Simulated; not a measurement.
The starting structures come from a database of crystals and need not be the phases stable at ambient conditions.

Consider the following.

```
CELL_PARAMETERS angstrom
      3.83132     0.00000     0.00000
     -1.91566     3.31802     0.00000
      0.00000     0.00000     6.33262
ATOMIC_POSITIONS crystal
  Si 0.33333 0.66667 0.06301
  Si 0.66667 0.33333 0.93699
  Si 0.66667 0.33333 0.56301
  Si 0.33333 0.66667 0.43699
```

Space group of this cell: P6_3/mmc. The cell is taken as given.

These are r2SCAN (plane waves, PAW) values and carry that method's errors.

The current runs along the normal of the first two printed vectors; no spin-orbit coupling. Scaled by the factor s: the length along the current (ions clamped). Meshes 12×12×6 and 12×12 across the current in all rows.

```csv
s,mean pressure (GPa),slowest mid-gap decay constant κ (1/Å)
0.97,3.5,?
1.00,0.2,0.114
1.03,-2.4,0.102
```

Take the slope of the slowest mid-gap decay constant κ against ln s from the two given rows, extrapolate to s = 0.97, and say what the run there gives.

Slope = (0.102 − 0.114) / ln 1.03 = -0.406 1/Å. The line gives 0.114 + (-0.406) × ln 0.97 = 0.126 1/Å. The run gives 0.121 1/Å, 0.005 1/Å under the line, 43 % of the predicted step.
